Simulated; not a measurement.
A computed series for HfC: response to strain

Start from HfC in the rock salt structure (space group Fm-3m, No. 225; a = 4.651 Å; relaxed with 0.1 eV smearing). Axes: x, y, z lie along the cube axes.

Strains are applied to the cell and any free atomic positions relax.

All numbers come from PBE, PAW, 420 eV (without spin-orbit coupling).

Notes on the quantities. pressure: mean of the normal stresses, compression positive; energy relative to the base: free energy F.

```csv
change,volume per atom,pressure,energy relative to the base
base,12.58 Å³,0.0 GPa,0 meV/atom
tensor shear ε_xy = +0.57 %,12.58 Å³,0.0 GPa,+0.9 meV/atom
tensor shear ε_xy = +2.00 %,12.57 Å³,0.1 GPa,+11 meV/atom
tensor shear ε_xy = +1.71 %,12.57 Å³,0.1 GPa,+7.9 meV/atom
tensor shear ε_xy = +0.29 %,12.58 Å³,0.0 GPa,+0.2 meV/atom
tensor shear ε_xy = +0.86 %,12.58 Å³,0.0 GPa,+2.0 meV/atom
tensor shear ε_xy = +1.43 %,12.58 Å³,0.1 GPa,___
tensor shear ε_xy = +1.14 %,12.58 Å³,0.0 GPa,+3.5 meV/atom
```

What belongs in the blanks?


- tensor shear ε_xy = +1.43 %, energy relative to the base: +5.5 meV/atom

Whether these cells are dynamically stable was not tested. All final runs are without spin polarisation.
